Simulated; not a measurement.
A structure of bcc Mo (0 0 1) on rock-salt YN (0 0 1) (film strained to the substrate, started from cuts of the bulks and a machine-learned relaxation; slabs N24Y24 and Mo30, which can lie off the formulas) off equilibrium:

```
CELL_PARAMETERS angstrom
      6.93821     0.00000     0.02178
      0.00000     6.93821    -0.05188
      2.68258     0.09715    25.28857
ATOMIC_POSITIONS crystal
  N  0.67268 0.23625 0.14618
  N  0.16225 0.24052 0.14627
  N  0.67420 0.73776 0.14637
  N  0.16300 0.73965 0.14635
  N  0.96857 0.98697 0.03975
  N  0.45203 0.98486 0.05802
  N  0.94669 0.48082 0.03947
  N  0.45096 0.48697 0.05859
  N  0.58974 0.24378 0.34392
  N  0.08773 0.24377 0.34400
  N  0.58986 0.74297 0.34400
  N  0.08786 0.74296 0.34390
  N  0.87969 0.99114 0.24464
  N  0.37864 0.99104 0.24672
  N  0.87930 0.49073 0.24455
  N  0.37850 0.49115 0.24717
  N  0.49794 0.25148 0.54089
  N  0.00166 0.24300 0.54077
  N  0.50719 0.75595 0.54083
  N  0.01001 0.74661 0.54077
  N  0.79697 0.99599 0.44244
  N  0.29803 0.99596 0.44093
  N  0.79705 0.49579 0.44275
  N  0.29684 0.49608 0.44329
  Y  0.91934 0.98980 0.14695
  Y  0.41769 0.98992 0.14830
  Y  0.91705 0.48713 0.14709
  Y  0.41670 0.48730 0.14841
  Y  0.69189 0.22447 0.04778
  Y  0.21277 0.24819 0.04783
  Y  0.69871 0.72846 0.05034
  Y  0.21969 0.74348 0.04948
  Y  0.83894 0.99326 0.34301
  Y  0.33913 0.99331 0.34247
  Y  0.83906 0.49345 0.34241
  Y  0.33933 0.49344 0.34228
  Y  0.62990 0.24048 0.24512
  Y  0.12785 0.24098 0.24520
  Y  0.63010 0.74120 0.24499
  Y  0.12806 0.74136 0.24498
  Y  0.75529 0.99859 0.53916
  Y  0.25722 0.99966 0.53301
  Y  0.75684 0.49828 0.53740
  Y  0.25518 0.50058 0.54008
  Y  0.54798 0.24784 0.43975
  Y  0.04708 0.24678 0.43967
  Y  0.54899 0.74533 0.43969
  Y  0.04824 0.74393 0.43974
  Mo 0.18705 0.00683 0.69122
  Mo 0.36472 0.59389 0.69094
  Mo 0.77625 0.82795 0.69134
  Mo 0.00993 0.41803 0.69155
  Mo 0.59982 0.18454 0.69173
  Mo 0.04373 0.75074 0.62250
  Mo 0.39243 0.25429 0.62237
  Mo 0.70630 0.50559 0.64680
  Mo 0.96353 0.17691 0.62267
  Mo 0.47285 0.83021 0.62231
  Mo 0.12887 0.01160 0.82188
  Mo 0.33361 0.60738 0.81958
  Mo 0.73141 0.81404 0.82006
  Mo 0.93658 0.41279 0.82156
  Mo 0.53490 0.20946 0.82061
  Mo 0.05385 0.71360 0.75602
  Mo 0.26647 0.30351 0.75650
  Mo 0.65908 0.50925 0.75942
  Mo 0.86394 0.11444 0.75702
  Mo 0.45463 0.90309 0.75615
  Mo 0.04379 0.99498 0.95921
  Mo 0.30399 0.60114 0.93954
  Mo 0.66861 0.82704 0.93918
  Mo 0.92220 0.45113 0.95876
  Mo 0.48256 0.20818 0.94127
  Mo 0.00626 0.71533 0.88581
  Mo 0.20043 0.30567 0.88765
  Mo 0.62148 0.50795 0.88642
  Mo 0.81260 0.12394 0.88874
  Mo 0.39346 0.91325 0.88482
```

Computed with PBE (plane waves to 420 eV, PAW). Scalar-relativistic, without spin–orbit coupling; the runs are not spin-polarised. Its k-point mesh 4×4×1, Fermi–Dirac width 0.05 eV.

Q: What forces act on the atoms (eV/Å, in the order given), and what is the pressure?

A: 
| atom | Fx | Fy | Fz |
|---|---|---|---|
| N1 | -0.158 | -0.006 | -0.044 |
| N2 | 0.159 | -0.004 | -0.054 |
| N3 | -0.137 | 0.019 | -0.079 |
| N4 | 0.123 | -0.016 | -0.057 |
| N5 | 0.055 | -0.035 | -0.117 |
| N6 | 0.233 | 0.261 | -0.908 |
| N7 | -0.008 | -0.111 | -0.005 |
| N8 | -0.337 | -0.152 | -0.764 |
| N9 | -0.039 | 0.004 | -0.026 |
| N10 | -0.003 | 0.002 | -0.043 |
| N11 | -0.024 | 0.016 | -0.046 |
| N12 | -0.009 | -0.002 | -0.023 |
| N13 | -0.016 | 0.004 | 0.020 |
| N14 | -0.025 | -0.006 | -0.228 |
| N15 | -0.032 | -0.008 | 0.035 |
| N16 | -0.025 | 0.000 | -0.254 |
| N17 | -0.231 | -0.081 | -0.053 |
| N18 | 0.079 | -0.228 | 0.016 |
| N19 | -0.073 | 0.246 | -0.038 |
| N20 | 0.265 | 0.099 | -0.019 |
| N21 | 0.003 | 0.001 | 0.069 |
| N22 | -0.039 | 0.007 | 0.009 |
| N23 | -0.004 | 0.004 | 0.017 |
| N24 | -0.021 | 0.017 | -0.026 |
| Y25 | -0.034 | -0.062 | 0.075 |
| Y26 | -0.022 | -0.013 | 0.129 |
| Y27 | -0.025 | 0.057 | 0.051 |
| Y28 | -0.012 | 0.003 | 0.086 |
| Y29 | 0.415 | 0.109 | 0.653 |
| Y30 | -0.391 | -0.026 | 0.647 |
| Y31 | 0.196 | -0.154 | 0.416 |
| Y32 | -0.223 | 0.188 | 0.481 |
| Y33 | -0.016 | 0.004 | -0.024 |
| Y34 | -0.006 | 0.010 | 0.070 |
| Y35 | -0.006 | -0.002 | -0.043 |
| Y36 | -0.025 | -0.005 | 0.099 |
| Y37 | 0.007 | -0.002 | 0.029 |
| Y38 | -0.035 | -0.003 | 0.026 |
| Y39 | 0.009 | -0.012 | 0.032 |
| Y40 | -0.024 | 0.011 | 0.028 |
| Y41 | 0.017 | -0.031 | -0.606 |
| Y42 | 0.031 | -0.009 | -0.518 |
| Y43 | -0.028 | 0.008 | -0.059 |
| Y44 | 0.045 | -0.029 | -0.623 |
| Y45 | 0.000 | -0.030 | 0.151 |
| Y46 | -0.022 | -0.026 | 0.136 |
| Y47 | 0.012 | 0.049 | 0.175 |
| Y48 | -0.009 | 0.039 | 0.126 |
| Mo49 | 0.062 | -0.017 | -0.574 |
| Mo50 | 0.720 | 0.360 | 0.117 |
| Mo51 | 0.183 | -0.646 | 0.144 |
| Mo52 | -0.750 | -0.322 | 0.076 |
| Mo53 | -0.325 | 0.652 | 0.194 |
| Mo54 | -0.296 | 0.109 | 0.187 |
| Mo55 | 0.307 | -0.139 | 0.216 |
| Mo56 | 0.050 | 0.033 | 0.296 |
| Mo57 | 0.201 | 0.239 | 0.172 |
| Mo58 | -0.222 | -0.245 | 0.268 |
| Mo59 | 0.177 | -0.047 | -0.477 |
| Mo60 | -0.286 | -0.020 | -0.063 |
| Mo61 | 0.053 | 0.055 | -0.161 |
| Mo62 | 0.040 | 0.059 | -0.246 |
| Mo63 | 0.014 | -0.065 | -0.491 |
| Mo64 | 0.337 | 0.103 | 0.622 |
| Mo65 | -0.276 | -0.066 | 0.696 |
| Mo66 | 0.084 | -0.103 | 0.147 |
| Mo67 | 0.072 | -0.114 | 0.572 |
| Mo68 | -0.101 | 0.235 | 0.607 |
| Mo69 | -0.144 | -0.080 | -0.268 |
| Mo70 | 0.176 | -0.226 | -0.017 |
| Mo71 | 0.137 | 0.099 | -0.086 |
| Mo72 | 0.066 | 0.255 | -0.266 |
| Mo73 | -0.097 | -0.251 | 0.288 |
| Mo74 | -0.009 | -0.029 | -0.022 |
| Mo75 | 0.623 | 0.512 | -0.091 |
| Mo76 | -0.846 | 0.430 | -0.307 |
| Mo77 | -0.387 | -0.692 | -0.240 |
| Mo78 | 0.851 | -0.182 | -0.213 |

Pressure: -1.03 GPa.
